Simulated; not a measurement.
The starting structures come from a database of crystals and need not be the phases stable at ambient conditions.

# Evanescent states of NaAlSe₂ (I4/mcm, not sure to be the ambient phase, 8 atoms a cell, 23.0 Å³ an atom) along the normal of (100)

These are PBEsol (plane waves, PAW) values and carry that method's errors.

The gap is the functional's own, uncorrected, and κ follows it; spin-orbit coupling is left out.

Energies count from the valence-band top; κ is the least over a 6×4 mesh across the current.

| E (eV) | κ (1/Å) | where |
|---|---|---|
| 0.06 | 0.098 | Γ |
| 0.17 | 0.167 | Γ |
| 0.28 | 0.181 | Γ |
| 0.39 | 0.184 | Γ |
| 0.49 | 0.187 | Γ |
| 0.60 | 0.188 | Γ |
| 0.71 | 0.188 | Γ |
| 0.82 | 0.187 | Γ |
| 0.94 | 0.185 | Γ |
| 1.04 | 0.182 | Γ |
| 1.16 | 0.178 | Γ |
| 1.26 | 0.172 | Γ |
| 1.38 | 0.165 | Γ |
| 1.49 | 0.157 | Γ |
| 1.59 | 0.147 | Γ |
| 1.71 | 0.135 | Γ |
| 1.81 | 0.119 | Γ |
| 1.93 | 0.100 | Γ |
| 2.04 | 0.072 | Γ |

Question: How thick must the barrier be to attenuate the transmission by 10^4 when the electrodes' Fermi level lies at 1.49 eV, and what attenuation does that film give at 0.06 eV?

Answer: d = 4 ln 10 / (2 × 0.157) = 29.3 Å. At 0.06 eV it gives 4 × 0.098/0.157 = 2.5 decades.
